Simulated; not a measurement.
Consider LiOsO$_{3}$ (space group R3c, No. 161; a = 5.030 Å, c = 13.219 Å (hexagonal axes)).

All numbers come from PBEsol (PAW; 420 eV plane waves; no SOC).

One change was made to it. Results:

| quantity | base | after |
|---|---|---|
| shortest interatomic distance | 1.926 Å | 1.384 Å |
| space group | R3c (No. 161) | R-3c (No. 167) |
| density | 8.43 g/cm³ | 9.06 g/cm³ |
| band gap | zero | zero |

Q: Name the change that was made.
A. Os → Pb
B. Li → B
C. Li → Ba

A: B, Li → B. For comparison, the shortest interatomic distance in the other runs: Os → Pb gives 1.946 Å; Li → Ba gives 1.993 Å.

Swap products start from the parent's structure and symmetry; they can be hypothetical, and stability was not tested. In one run the seeded moments were lost during the SCF. No Hubbard U is applied, and the spin state is the run's own (OsBO3 without spin polarisation; LiOsO3 without spin polarisation; BaOsO3 without spin polarisation; LiPbO3 spin-polarised, with 2.0 μB per 10-atom cell).
